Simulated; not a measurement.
Start from HfSi₂ (space group Cmcm, No. 63; a = 3.683 Å, b = 14.598 Å, c = 3.658 Å). Axes: x, y, z lie along a, b, c of the conventional cell.

Calculations: PBE (PAW, no spin-orbit coupling).

For the base:

```
Quantity                        Result
-----------------------------  -------
Shortest interatomic distance  2.421 Å
```

Now apply this change: the symmetric strain tensor [-0.0173 0.0011 -0.0022; 0.0011 -0.0201 -0.0190; -0.0022 -0.0190 -0.0260]; the atoms relax in the strained cell.

Question: Estimate the effect on the shortest interatomic distance.

Answer: The shortest interatomic distance shrinks by 0.078 Å (2.421 Å → 2.343 Å).

Question: Estimate the effect on the energy relative to the base.

Answer: The energy increases by 40 meV/atom.

Without a gap, meshes like the base's 13×13×13 leave anisotropic stresses uncertain by several tenths of a GPa, and small strain energies with them. Whether these cells are dynamically stable was not tested. All final runs are without spin polarisation.
